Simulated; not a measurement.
Start of a relaxation of CaF2-ML on CaF2-ML on CaF2-ML on CaF2-ML (facing atoms over hollows or bridges; CaF2-ML a predicted or substrate-bound sheet, here free):

```yaml
crystal:
  lattice:
    - [3.59184, 0.00000, 0.00000]
    - [-1.79592, 3.11062, 0.00000]
    - [0.00000, 0.00000, 34.90000]
  atoms:
    - { symbol: F, position: [0.66667, 0.33333, 0.25788] }
    - { symbol: Ca, position: [0.00000, 0.00000, 0.28510] }
    - { symbol: F, position: [0.33333, 0.66667, 0.31232] }
    - { symbol: F, position: [0.00000, 0.00000, 0.40115] }
    - { symbol: Ca, position: [0.33333, 0.66667, 0.42837] }
    - { symbol: F, position: [0.66667, 0.33333, 0.45559] }
    - { symbol: F, position: [0.33333, 0.66667, 0.54441] }
    - { symbol: Ca, position: [0.66667, 0.33333, 0.57163] }
    - { symbol: F, position: [0.00000, 0.00000, 0.59885] }
    - { symbol: F, position: [0.66667, 0.33333, 0.68768] }
    - { symbol: Ca, position: [0.00000, 0.00000, 0.71490] }
    - { symbol: F, position: [0.33333, 0.66667, 0.74212] }
```

All values below come from PBE+D3(BJ) (plane waves to 420 eV, PAW). Spin–orbit coupling is left out. Its k-point mesh 9×9×1, Fermi–Dirac width 0.01 eV. A dipole correction is on.

Held fixed: the whole cell; free forces relaxed under 0.012 eV/Å.

Q: What does it relax into, and how much energy is released?

A: The energy falls by 0.950 eV, and the end has space group P-3m1, which the start had and the run cannot lower; the largest move of an atom within the cell is 2.298 Å (Ca2).

```yaml
crystal:
  lattice:
    - [3.59184, 0.00000, 0.00000]
    - [-1.79592, 3.11062, 0.00000]
    - [0.00000, 0.00000, 34.90000]
  atoms:
    - { symbol: F, position: [0.66667, 0.33333, 0.32345] }
    - { symbol: Ca, position: [0.00000, 0.00000, 0.35094] }
    - { symbol: F, position: [0.33333, 0.66667, 0.37722] }
    - { symbol: F, position: [0.00000, 0.00000, 0.42404] }
    - { symbol: Ca, position: [0.33333, 0.66667, 0.45032] }
    - { symbol: F, position: [0.66667, 0.33333, 0.47654] }
    - { symbol: F, position: [0.33333, 0.66667, 0.52346] }
    - { symbol: Ca, position: [0.66667, 0.33333, 0.54968] }
    - { symbol: F, position: [0.00000, 0.00000, 0.57596] }
    - { symbol: F, position: [0.66667, 0.33333, 0.62278] }
    - { symbol: Ca, position: [0.00000, 0.00000, 0.64906] }
    - { symbol: F, position: [0.33333, 0.66667, 0.67655] }
```
